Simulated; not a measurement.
**KI: response to strain**

Start from KI in the rock salt structure (space group Fm-3m, No. 225; a = 7.006 Å). Axes: x, y, z lie along the cube axes.

Strains are applied to the cell and any free atomic positions relax; under biaxial strain the out-of-plane vector relaxes too.

Computed with an electronic-structure code, PBEsol, PAW, cutoff 420 eV, spin-orbit coupling left out.

Candidates:
(a) biaxial strain −0.83 %, plane normal [111], relaxed out of plane
(b) biaxial strain −2.50 %, plane normal [111], relaxed out of plane
(c) biaxial strain +1.67 %, plane normal [111], relaxed out of plane
(d) biaxial strain −0.42 %, plane normal [111], relaxed out of plane
(e) biaxial strain +2.08 %, plane normal [111], relaxed out of plane

Problem. Order them by out-of-plane strain, highest first.

Solution. (b) biaxial strain −2.50 %, plane normal [111], relaxed out of plane (+2.89 %), (a) biaxial strain −0.83 %, plane normal [111], relaxed out of plane (+1.01 %), (d) biaxial strain −0.42 %, plane normal [111], relaxed out of plane (+0.53 %), (c) biaxial strain +1.67 %, plane normal [111], relaxed out of plane (-1.95 %), (e) biaxial strain +2.08 %, plane normal [111], relaxed out of plane (-2.46 %)

No phonon test of stability was made.
